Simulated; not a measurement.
Consider Nb in the bcc (W type) structure (space group Im-3m, No. 229; a = 3.3096 Å).

(Cell as relaxed with PBE.)

Levels (PAW): PBE (420 eV, no spin-orbit coupling); r2SCAN (500 eV, no SOC).

Each level relaxes its own structure.

```json
[
 {"base": "volume per atom", "PBE": "18.13 Å³", "r2SCAN": "18.01 Å³"},
 {"base": "lattice parameter a", "PBE": "3.310 Å", "r2SCAN": "3.303 Å"},
 {"base": "band gap", "PBE": "zero", "r2SCAN": "zero"}
]
```

It is then changed as follows: every Nb is replaced by Ti; the structure is relaxed again.

| quantity | PBE | r2SCAN |
|---|---|---|
| shortest interatomic distance | 2.820 Å | 2.817 Å |
| band gap | zero | zero |

PBE's shortest interatomic distance lies 0.003 Å above r2SCAN's (0.1 %); the two agree on the band gap. Neither level is exact; r2SCAN is the comparison here, not a measurement.

Whether these cells are dynamically stable was not tested. All final runs are without spin polarisation. This is not the structure that Ti has at room temperature and ambient pressure.
